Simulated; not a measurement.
A periodic model of amorphous Si32La4O74 on silicon (110): Atoms 1 to 72 are the crystal's; the lateral cell is the crystal's, and c was relaxed.

```
CELL_PARAMETERS angstrom
     10.94000     0.00000     0.00000
      0.00000    11.60362     0.00000
      0.00000     0.00000    25.09070
ATOMIC_POSITIONS crystal
  Si 0.26167 0.00662 0.02205
  Si 0.13060 0.16107 0.01749
  Si 0.25571 0.32446 0.01427
  Si 0.12115 0.47636 0.00136
  Si 0.26610 0.70923 0.00528
  Si 0.12507 0.85199 0.02012
  Si 0.76219 0.02122 0.02464
  Si 0.68831 0.25770 0.04904
  Si 0.83173 0.45049 0.00382
  Si 0.57250 0.50042 0.00887
  Si 0.75114 0.70775 0.02400
  Si 0.62167 0.86980 0.02553
  Si 0.38232 0.02338 0.09668
  Si 0.01041 0.17518 0.09513
  Si 0.37101 0.34756 0.09519
  Si 0.00244 0.50651 0.08635
  Si 0.37382 0.68770 0.08862
  Si 0.99725 0.84432 0.09551
  Si 0.88159 0.01577 0.10142
  Si 0.50834 0.19327 0.09643
  Si 0.87610 0.33329 0.08961
  Si 0.49172 0.51742 0.09448
  Si 0.88023 0.67205 0.09636
  Si 0.49686 0.85391 0.09988
  Si 0.24692 0.01601 0.16894
  Si 0.12503 0.18352 0.17302
  Si 0.24829 0.34997 0.17297
  Si 0.12071 0.51401 0.16727
  Si 0.24779 0.67998 0.16675
  Si 0.12540 0.84730 0.17109
  Si 0.74927 0.01809 0.17448
  Si 0.62829 0.18685 0.17389
  Si 0.76104 0.34742 0.17180
  Si 0.63128 0.51240 0.16880
  Si 0.75490 0.67911 0.17334
  Si 0.63348 0.84654 0.17228
  Si 0.38385 0.01051 0.24015
  Si 0.99455 0.18439 0.24830
  Si 0.37743 0.34900 0.24996
  Si 0.99394 0.51581 0.24678
  Si 0.38189 0.67967 0.24229
  Si 0.00010 0.85190 0.24893
  Si 0.87352 0.01675 0.25077
  Si 0.50162 0.18030 0.24916
  Si 0.86651 0.34864 0.25501
  Si 0.50500 0.51219 0.24617
  Si 0.87575 0.68402 0.25236
  Si 0.50736 0.84524 0.24833
  Si 0.26618 0.01447 0.31616
  Si 0.13960 0.17642 0.31640
  Si 0.24283 0.35360 0.32478
  Si 0.11811 0.52061 0.32264
  Si 0.25004 0.68601 0.31675
  Si 0.13042 0.85158 0.32343
  Si 0.75377 0.01215 0.32879
  Si 0.60307 0.16132 0.33195
  Si 0.73620 0.33698 0.33504
  Si 0.62255 0.51232 0.32630
  Si 0.74716 0.67989 0.32944
  Si 0.62699 0.84658 0.32803
  Si 0.42656 0.05593 0.37701
  Si 0.05345 0.14368 0.39911
  Si 0.33096 0.39232 0.40898
  Si 0.98993 0.52907 0.40141
  Si 0.36576 0.70881 0.39580
  Si 0.01950 0.84241 0.40464
  Si 0.89535 0.00338 0.40216
  Si 0.62370 0.98693 0.48323
  Si 0.87423 0.35130 0.41138
  Si 0.48240 0.53628 0.39766
  Si 0.87254 0.69406 0.40640
  Si 0.50675 0.87847 0.40604
  Si 0.83805 0.87776 0.58415
  Si 0.80482 0.63807 0.74988
  Si 0.84617 0.01936 0.49411
  Si 0.02629 0.16732 0.63113
  Si 0.54897 0.74762 0.77221
  Si 0.76680 0.12990 0.61084
  Si 0.32083 0.14290 0.44702
  Si 0.35169 0.30896 0.74443
  Si 0.17537 0.02848 0.82466
  Si 0.15858 0.57129 0.45622
  Si 0.69190 0.24735 0.50089
  Si 0.04082 0.57004 0.57094
  Si 0.94755 0.36116 0.91684
  Si 0.44612 0.53221 0.71846
  Si 0.78213 0.65125 0.52817
  Si 0.52678 0.24007 0.83046
  Si 0.19187 0.86746 0.73469
  Si 0.28023 0.01428 0.63501
  Si 0.41024 0.97511 0.52494
  Si 0.11213 0.39872 0.60890
  Si 0.49848 0.20561 0.65053
  Si 0.66988 0.43789 0.78709
  Si 0.99476 0.22049 0.81448
  Si 0.41952 0.88478 0.93966
  Si 0.56731 0.48570 0.51335
  Si 0.40622 0.43507 0.60447
  Si 0.08204 0.27996 0.70542
  Si 0.90642 0.86118 0.94767
  Si 0.45575 0.98119 0.82054
  Si 0.00685 0.11575 0.93933
  Si 0.98729 0.73776 0.66513
  Si 0.41633 0.39494 0.91560
  La 0.92321 0.92484 0.80719
  La 0.33258 0.66653 0.84821
  La 0.15966 0.83360 0.51121
  La 0.73922 0.65016 0.88400
  O  0.54243 0.09645 0.83109
  O  0.71867 0.15202 0.00600
  O  0.08181 0.78760 0.70851
  O  0.85777 0.69667 0.80424
  O  0.25078 0.79001 0.78186
  O  0.99712 0.27182 0.41434
  O  0.56673 0.47508 0.74330
  O  0.67434 0.56074 0.54202
  O  0.44002 0.52436 0.65367
  O  0.75313 0.98746 0.60264
  O  0.67566 0.71607 0.74035
  O  0.55564 0.86541 0.96414
  O  0.13080 0.61414 0.52053
  O  0.74238 0.21901 0.56130
  O  0.07880 0.40542 0.67320
  O  0.24096 0.45561 0.45466
  O  0.64466 0.29841 0.79844
  O  0.47930 0.31255 0.60878
  O  0.26016 0.40882 0.60241
  O  0.33061 0.31819 0.95608
  O  0.11397 0.97784 0.76112
  O  0.83121 0.44625 0.93315
  O  0.44414 0.50083 0.54972
  O  0.85621 0.98325 0.97378
  O  0.39391 0.27144 0.80359
  O  0.32301 0.02891 0.80272
  O  0.64026 0.15624 0.64851
  O  0.46542 0.26156 0.70817
  O  0.31922 0.94166 0.58048
  O  0.79602 0.31117 0.46440
  O  0.79748 0.68927 0.46608
  O  0.59055 0.34868 0.50871
  O  0.27389 0.92240 0.68512
  O  0.54513 0.70422 0.83436
  O  0.92019 0.84766 0.63689
  O  0.14029 0.06800 0.62414
  O  0.39347 0.10568 0.64119
  O  0.06257 0.43415 0.94243
  O  0.88820 0.65760 0.69601
  O  0.44102 0.66689 0.74142
  O  0.20208 0.59096 0.98166
  O  0.52022 0.88954 0.77668
  O  0.05164 0.85374 0.96012
  O  0.66722 0.49997 0.84426
  O  0.86564 0.84982 0.88619
  O  0.92911 0.90853 0.53295
  O  0.34642 0.99201 0.96549
  O  0.33354 0.45175 0.74149
  O  0.22391 0.25318 0.72375
  O  0.75841 0.76468 0.56649
  O  0.35024 0.48286 0.87410
  O  0.34348 0.75886 0.94791
  O  0.89887 0.11343 0.81470
  O  0.92389 0.23759 0.94569
  O  0.65841 0.61331 0.98974
  O  0.43394 0.90189 0.87523
  O  0.84177 0.74144 0.97133
  O  0.51186 0.29913 0.88959
  O  0.36597 0.27716 0.44320
  O  0.78974 0.49653 0.75572
  O  0.24815 0.68577 0.44271
  O  0.62424 0.13519 0.47285
  O  0.67080 0.38522 0.00851
  O  0.48991 0.48491 0.95603
  O  0.05863 0.27377 0.58694
  O  0.06217 0.67074 0.61706
  O  0.96720 0.33306 0.85401
  O  0.34203 0.88056 0.48607
  O  0.13393 0.16970 0.82448
  O  0.35541 0.10353 0.50846
  O  0.17011 0.12157 0.44185
  O  0.55738 0.54435 0.45522
  O  0.90332 0.58010 0.54854
  O  0.99108 0.28470 0.75595
```

The numbers are results of PBE, scalar-relativistic without spin-orbit coupling (plane waves to 420 eV, PAW), not measurements.

The film was packed at random, melted and quenched on the CHGNet potential while the crystal's atoms were held, annealed with the faces free, and all was then relaxed with DFT. O atoms were pushed apart under 1.9 Å during the dynamics, to hinder bonds among them. The hot cell started wider than the set density and was brought back towards it in steps. It is the lowest in DFT energy of 8 quenches. It is a model cell: composition and starting density were chosen by hand. No dispersion term was used.

Bonds are counted up to Si-Si 2.60 Å, Si-La 3.20 Å, Si-O 2.02 Å, La-La 3.96 Å, La-O 3.00 Å, O-O 1.58 Å. Two cations that share two anions don't count as bonded, nor two that share one unless they lie closer than Si-Si 2.38 Å, Si-La 3.11 Å, La-La 3.85 Å.

Question: Which bonds join crystal and film, and how many per nm² of interface (two interfaces a cell)?

Answer: Si-O: 29 (11.4 per nm²), Si-Si: 6 (2.4 per nm²), Si-La: 1 (0.4 per nm²).

Question: Give the coordination and bond lengths of the film's atoms.

Answer: 
- Mean coordination of Si by anions = 3.50 (2 with 1, 1 with 2, 8 with 3, 21 with 4); 11 close contacts or bonds to cations besides
- Mean coordination of La by anions = 5.25 (1 with 4, 2 with 5, 1 with 7); 2 close contacts or bonds to cations besides
- Mean coordination of O = 2.19 (60 with 2, 14 with 3)
- Mean Si-O bond = 1.653 Å (spread 0.037 Å)
- Mean La-O bond = 2.541 Å (spread 0.237 Å, 21 counted)
- Mean Si-Si bond = 2.393 Å (spread 0.072 Å)
- Bond angle at Si = mean 108.8°, spread 8.4°
- Bond angle at La = mean 101.0°, spread 31.0°
- Bond angle at O = mean 130.4°, spread 18.1°

Question: How many Si atoms have 0, 1, 2, 3 and 4 or more oxygen neighbours?

Answer: 0: 54, 1: 10, 2: 10, 3: 9, 4: 21.
